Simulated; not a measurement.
Base system: ZrN in the rock salt structure (space group Fm-3m, No. 225; a = 4.553 Å).

One thing is altered: a fraction x = 0.5 of the Zr sites is given to Y, ordered in a cell of 8 atoms (starting symmetry C2/m) and fully relaxed.

The other end (x = 1) is YN in the rock salt structure (space group Fm-3m, No. 225): 14.32 Å³/atom, gap 0.07 eV.

Levels (PAW, earlier PAW set): PBEsol (420 eV, scalar-relativistic without spin-orbit coupling); r2SCAN (500 eV, scalar-relativistic without spin-orbit coupling).

The geometry is relaxed with PBEsol.

```
Property           Value
---------------  -------
PBEsol pressure  0.0 GPa
```

Task: What does r2SCAN give at this geometry for the pressure?

Result: The pressure goes from zero to 5.2 GPa.

Single points use the geometry relaxed with PBEsol. Their cutoffs differ, which shifts pressures a little. These are small ordered cells, not random alloys; other orderings at the same x differ. No phonon test of stability was made. The final runs are not spin-polarised. An odd electron count without spin: ZrN. The zero or small gap of YN can change with the level of theory.
